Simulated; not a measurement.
Input:

End structure of the (110) surface of RuAl in its 1x1 cell (cut with top plane Al + Ru, bottom plane Al + Ru), outermost plane spacing 2.12 Å in the ideal cut:

```
CELL_PARAMETERS angstrom
      3.00360     0.00000     0.00000
      0.00000     4.24774     0.00000
      0.00000     0.00000    29.00000
ATOMIC_POSITIONS crystal
  Al 0.00000 0.50000 0.28082
  Ru 0.50000 0.00000 0.28117
  Al 0.00000 0.00000 0.35368
  Ru 0.50000 0.50000 0.35383
  Al 0.00000 0.50000 0.42671
  Ru 0.50000 0.00000 0.42654
  Al 0.00000 0.00000 0.50000
  Ru 0.50000 0.50000 0.50000
  Al 0.00000 0.50000 0.57329
  Ru 0.50000 0.00000 0.57346
  Al 0.00000 0.00000 0.64632
  Ru 0.50000 0.50000 0.64617
  Al 0.00000 0.50000 0.71918
  Ru 0.50000 0.00000 0.71883
```

Model: 14-atom slab, Al7Ru7, 12.7 Å thick at the start, 12x9x1 mesh, Fermi-Dirac 0.1 eV, dipole correction, all atoms relaxed; start symmetry kept, larger cells not searched; no spin, no spin-orbit, no U.

Task: What is the computed surface energy (mean of both faces) (PBE)?

Result: 2.23 J/m²

Task: Estimate the work function of the top face that PBE returns for this input.

Result: 4.72 eV
